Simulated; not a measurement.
Hg (R-3m, No. 166), treated with PBEsol-D3(BJ) (plane waves, PAW).

Run with plane-wave cutoff 520 eV, 20×20×20 k mesh, Fermi–Dirac smearing 0.05 eV, scalar-relativistic PAW data made under PBE.

Equation-of-state points:

```
V (Å³/atom)  E − E_lowest (meV/atom)
-----------  -----------------------
20.976                          6.64
21.413                          1.53
21.850                          0.00
22.287                          1.31
22.724                          4.91
```

### Question
Fit the third-order Birch–Murnaghan equation and give B0 and B′.

### Answer
V0 = 21.851 Å³/atom, B0 = 52.4 GPa, B′ = 10.2 (fit to the energies at full precision).

Shape and atoms are relaxed at each volume.

Note: the relaxation could not lower the start's symmetry, so the cell can be a saddle point above a distorted one.

Spin–orbit coupling is not included; it can shift volumes and moduli of such heavy elements.
